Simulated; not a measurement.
Subject: the reaction energy. Reaction: Pt (fcc) + Cl2 (gas) → PtCl2 (gas). Negative: the products are lower in energy.

Pt (fcc, Fm-3m), 1 atom in the cell, k-point mesh 26×26×26 on the run's own vectors. Conventional cell: a = b = c = 3.9722 Å, α = β = γ = 90.00°.

An isolated PtCl2 molecule (triplet) in a box of 11 × 11 × 16 Å.
```xyz
3

Pt     0.0000     0.0000     0.0000
Cl     0.0000     0.0000     2.1569
Cl     0.0000     0.0000    -2.1569
```

An isolated Cl2 molecule (singlet) in a box of 11 × 11 × 14 Å.

All numbers come from an electronic-structure code, plane waves with PAW, the program's default PAW set, cutoff 420 eV, 500 eV for r2SCAN. The structures are at rest with PBE; other levels are single points on them. HSE06 runs on coarser k-point meshes, mended by the PBE difference between the two meshes. Some cells are metallic or hold partly filled levels, where a hybrid on a coarse mesh is less sure. Neutral cells; Fermi-Dirac smearing of at most 0.10 eV in the solids, energies taken to zero width. The lattices are those relaxed with PBE, so at other levels the solids can be strained, which adds to the spread. A dispersion term (D3(BJ), or D4 for r2SCAN) was computed beside these levels and is taken off wherever the name lacks it. Static lattices, no vibrational contributions. Spin-orbit coupling is left out.

Question: What is the computed value (r2SCAN)?

Answer: 0.62 eV, for Pt (fcc) + Cl2 (gas) → PtCl2 (gas).

Question: What do the other levels give, and how wide is the spread?

Answer: 
```csv
Level,value (eV),less r2SCAN
HSE06,0.40,-0.22
```

The levels span 0.22 eV, from HSE06 (0.40) to r2SCAN (0.62).
